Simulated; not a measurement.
```yaml
crystal:
  lattice:
    - [3.64756, 0.00000, 0.00000]
    - [0.00000, 6.62552, 0.00000]
    - [0.00000, 0.00000, 5.28459]
  atoms:
    - { symbol: Hf, position: [0.25000, 0.32898, 0.37741] }
    - { symbol: Hf, position: [0.75000, 0.67102, 0.62259] }
    - { symbol: Hf, position: [0.75000, 0.17102, 0.87741] }
    - { symbol: Hf, position: [0.25000, 0.82898, 0.12259] }
    - { symbol: Si, position: [0.25000, 0.45574, 0.86238] }
    - { symbol: Si, position: [0.75000, 0.54426, 0.13762] }
    - { symbol: Si, position: [0.75000, 0.04426, 0.36238] }
    - { symbol: Si, position: [0.25000, 0.95574, 0.63762] }
```

No spin polarisation.

Method: PBEsol (plane waves to 420 eV, PAW, no spin-orbit coupling), earlier PAW set. Settings: 12×7×9 k-points, 0.05 eV Fermi–Dirac smearing.

Q: Predict the space group, band gap and pressure.

A: The space group is Pnma (No. 62) and the band gap is zero. The pressure (mean of the normal stresses, compression positive) is 7.5 GPa.

The cells carry an imposed strain or load. No phonon test of stability was made. The final runs are not spin-polarised. The cell was made from HfSi (space group Pnma, No. 62) by this change: biaxial strain −2.92 %, plane normal [001], relaxed out of plane.

The program is an electronic-structure code.
